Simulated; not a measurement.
```xyz
10
Lattice="-2.7436 2.7436 3.9044 2.7436 -2.7436 3.9044 2.7436 2.7436 -3.9044" Properties=species:S:1:pos:R:3 pbc="T T T"
Sr     0.0000     2.7436     1.9522
Sr     2.7436     0.0000     1.9522
Ti     0.0000     0.0000     0.0000
Ti     0.0000     0.0000     3.9044
O     -1.2368     1.5069     3.9044
O      3.9804     1.2368     0.0000
O      1.2368     1.5069     0.0000
O      1.5069     1.2368     3.9044
O      0.0000     0.0000     5.8565
O      0.0000     0.0000     1.9522
```

All values below come from PBEsol, rigid bands (plane waves, PAW, scalar-relativistic). How the cell was made: cell and atoms relaxed with PBEsol.

What conductivity effective mass do dilute electrons have at 300 K?

0.75 (x), 0.75 (y), 0.55 (z) mₑ.

What conductivity effective mass do dilute holes have at 300 K?

2.6 (x), 2.6 (y), 1.14 (z) mₑ.

And the band gap?

1.97 eV at this level; semilocal functionals usually fall short of the measured gap.

Rigid bands, one relaxation time for all states, no polarons. Spin-orbit coupling is left out; where it splits the top of the valence band it changes the hole mass and lowers the gap by about a third of the splitting.

SrTiO3 (I4/mcm) is not the form stable at room temperature and pressure; it is a metastable, high-pressure, high- or low-temperature or hypothetical form.
